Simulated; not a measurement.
# Bare Ru wire along [11-20], 9 atoms a period

The numbers are results of PBE (plane waves to 420 eV, PAW), not measurements. Mesh 1×1×24. No spin polarisation, so a magnetic state wasn't tested. One-dimensional cell, images about 11 Å apart. An idealised model, cut from the bulk lattice. Only distortions within the start's symmetry and period were free. Buckling under compression is shut out by symmetry and the short period.

| Quantity | Value |
|---|---|
| period along the axis (9 atoms) | 2.642 Å |
| largest distance between nuclei across the axis | 6.08 Å |
| energy over the bulk Ru | +1321 meV/atom |
| PBE gap | none (under 0.01 eV) |
| work function (PBE) | 4.40 eV |
| axial stiffness dF/dε | 226 nN |

```
CELL_PARAMETERS angstrom
     16.50000     0.00000     0.00000
      0.00000    15.50000     0.00000
      0.00000     0.00000     2.64210
ATOMIC_POSITIONS crystal
  Ru 0.34297 0.36643 0.00000
  Ru 0.34297 0.63357 0.00000
  Ru 0.38182 0.50000 0.50000
  Ru 0.47541 0.36430 0.50000
  Ru 0.47541 0.63570 0.50000
  Ru 0.52366 0.50000 0.00000
  Ru 0.61269 0.36592 0.00000
  Ru 0.61269 0.63408 0.00000
  Ru 0.66099 0.50000 0.50000
```
